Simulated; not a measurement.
The reference is W in the bcc (W type) structure (space group Im-3m, No. 229; a = 3.184 Å; relaxed with 0.1 eV smearing). Axes: x, y, z lie along the cube axes.

All numbers come from PBE, PAW, 420 eV (without spin-orbit coupling).

Strains are applied to the cell and any free atomic positions relax; under biaxial strain the out-of-plane vector relaxes too.

One change was made to it. Results:

```json
[
 {"quantity": "pressure (mean of the normal stresses, compression positive)", "base": "0.0 GPa", "after": "-14.9 GPa"},
 {"quantity": "energy relative to the base (free energy F)", "base": "0 meV/atom", "after": "+47 meV/atom"}
]
```

Problem. Which of these changes matches the shifts?
A. isotropic strain +3.54 %
B. biaxial strain −0.99 %, plane normal [001], relaxed out of plane
C. strain tensor (xx, yy, zz, yz, xz, xy) = (+1.64, +2.25, +1.71, −0.62, −0.67, −0.33) %
D. isotropic strain −3.46 %
E. biaxial strain −0.57 %, plane normal [110], relaxed out of plane

Solution. C, strain tensor (xx, yy, zz, yz, xz, xy) = (+1.64, +2.25, +1.71, −0.62, −0.67, −0.33) %. For comparison, the energy relative to the base in the other runs: biaxial strain −0.57 %, plane normal [110], relaxed out of plane gives +1.8 meV/atom; isotropic strain +3.54 % gives +154 meV/atom; biaxial strain −0.99 %, plane normal [001], relaxed out of plane gives +5.5 meV/atom; isotropic strain −3.46 % gives +184 meV/atom.

Stability against distortions was not tested. The final runs are not spin-polarised.
